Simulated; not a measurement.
Start from a 16-atom supercell of CdO in the rock salt structure (space group Fm-3m, No. 225; a = 4.7061 Å) at its relaxed geometry.

The values are results of DFT with r2SCAN, PAW potentials and a 500 eV plane-wave cutoff, no SOC, not measurements.

Before the change:

The pressure is 0.0 GPa.

Perturbation: one Li atom is added in an open site, starting 1.84 Å from the nearest host atom, atoms relaxed at fixed cell, starting from a slightly rattled geometry.

### Question
Predict the new pressure.

### Answer
The pressure goes from zero to 7.9 GPa.

### Question
What happens to the final site of the added atom?

### Answer
The final site of the added atom is 4 O at 1.92 Å (tetrahedral).

### Question
Predict the new largest displacement of a host atom from its site in the perfect cell.

### Answer
The largest displacement of a host atom from its site in the perfect cell is 0.23 Å.

The cell is small, so the values are those of an ordered compound at a high defect concentration; dilute-limit values will differ. A case with no gap was solved on a k-mesh chosen for an insulator, which is coarse for it. The final runs are not spin-polarised. The defect cell is not spin-polarised.
